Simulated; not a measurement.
Reference: Si (Fd-3m), r2SCAN, finite-displacement electron-phonon coupling, linearised Boltzmann equation (plane waves, PAW, scalar-relativistic); axes and stresses refer to this cell.

```
CELL_PARAMETERS angstrom
      0.00000     2.72212     2.72212
      2.72212     0.00000     2.72212
      2.72212     2.72212     0.00000
ATOMIC_POSITIONS crystal
  Si 0.00000 0.00000 0.00000
  Si 0.25000 0.25000 0.25000
```

* **electron mobility at 300 K along x**: 1480 cm²/(V·s)

Task: Change: hydrostatic pressure 6 GPa. What happens to electron mobility at 300 K along x?

Result: electron mobility at 300 K along x rises to 1660 cm²/(V·s).

Dilute carriers scattered by harmonic phonons alone; a coarser fine mesh moves the values by up to 2 %. Spin-orbit coupling is left out unless a row names it. Stresses and pressures are the targets of the relaxation.  The structure type is held under load, also where the real crystal would transform.
